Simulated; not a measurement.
## Li2S under a change: biaxial strain −0.50 %, plane normal [001], relaxed out of plane

Take Li$_{2}$S in the anti-fluorite structure (space group Fm-3m, No. 225; a = 5.7057 Å) as the base. Axes: x, y, z lie along the cube axes.

The change: compressive biaxial strain of 0.50 % in the plane normal to [001], as in epitaxy on a mismatched substrate; the out-of-plane cell vector and the atoms relax.

Method: Kohn–Sham DFT with the PBE functional, run with PAW and 420 eV plane waves, no SOC. Γ-centred 10×10×10 mesh, Fermi–Dirac width 0.05 eV.

```json
[
 {"quantity": "volume per atom", "base": "15.48 Å³", "changed": "15.36 Å³", "shift": "-0.12 Å³"},
 {"quantity": "space group", "base": "Fm-3m (No. 225)", "changed": "I4/mmm (No. 139)", "shift": "–"},
 {"quantity": "shortest interatomic distance", "base": "2.471 Å", "changed": "2.464 Å", "shift": "-0.0063 Å"},
 {"quantity": "energy relative to the base (free energy F)", "base": "0 meV/atom", "changed": "+0.2 meV/atom", "shift": "+0.2 meV/atom"},
 {"quantity": "pressure (mean of the normal stresses, compression positive)", "base": "0.00 GPa", "changed": "0.32 GPa", "shift": "+0.32 GPa"},
 {"quantity": "band gap", "base": "3.39 eV", "changed": "3.37 eV", "shift": "-0.02 eV"},
 {"quantity": "gap character", "base": "–", "changed": "indirect, Γ → X", "shift": "–"},
 {"quantity": "smallest direct gap", "base": "4.25 eV", "changed": "4.28 eV", "shift": "+0.03 eV"},
 {"quantity": "electron mass", "base": "0.64 mₑ along k, 0.34 mₑ across (at X)", "changed": "0.62 mₑ along k, 0.34 mₑ across (at X)", "shift": "–"},
 {"quantity": "valence-band top at Γ (three highest levels, from the VBM)", "base": "0.00, 0.00, 0.00 eV", "changed": "0.00, 0.00, -0.02 eV", "shift": "–"},
 {"quantity": "valley order (the lowest conduction-band minima on the path, energy above the VBM, named in the base's zone)", "base": "X along ⟨100⟩ 3.39 eV; Γ 4.25 eV", "changed": "X along [100] 3.37 eV; X along [001] 3.40 eV; Γ 4.28 eV", "shift": "–"},
 {"quantity": "out-of-plane strain", "base": "–", "changed": "+0.23 %", "shift": "–"},
 {"quantity": "mean in-plane stress (compression positive)", "base": "–", "changed": "+0.5 GPa", "shift": "–"}
]
```

Final structure (turned so that z lies along the plane normal):

```
Li2S
1.0
    4.01434     0.00000     0.00000
    0.00000     4.01434     0.00000
    2.00717    -2.00717     2.85947
Li S
2 1
Direct
  0.75000   0.75000   0.50000
  0.25000   0.25000   0.50000
  0.00000   0.00000   0.00000
```

Masses are band curvatures over ±0.01 Å⁻¹ around the edge. Along k means along the line from Γ to the band edge. No phonon test of stability was made. Labels are those of the standard path for the cell's own space group.
